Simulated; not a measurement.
The reference is HfO2 in the fluorite structure (space group Fm-3m, No. 225; a = 5.0976 Å). Axes: x, y, z lie along the cube axes.

Method: PBE, no spin-orbit coupling.

Before the change:

| Property | Result |
|---|---|
| Electron mass | 1.2 mₑ along k, 0.74 mₑ across (at X) |

Perturbation: biaxial strain +1.00 %, plane normal [001], relaxed out of plane (Cartesian); in-plane vectors clamped, the third vector and the atoms free.

**Question.** What does the calculation give for the electron mass after the change?

**Answer.** The electron mass becomes 1.3 mₑ along k, 0.74 mₑ across (at X) (base: 1.2 mₑ along k, 0.74 mₑ across (at X)).

**Question.** Estimate the effect on the in-plane stress.

**Answer.** The mean in-plane stress (compression positive) comes out as -5.9 GPa.

**Question.** How does this affect the out-of-plane strain?

**Answer.** The out-of-plane strain is -0.34 %.

With Hf present, leaving out spin-orbit coupling can change the band edges. The levels and masses belong to the bands next to the band gap. Masses are band curvatures over ±0.01 Å⁻¹ around the edge. Along k means along the line from Γ to the band edge. No phonon test of stability was made. This is not the structure that HfO2 has at room temperature and ambient pressure.
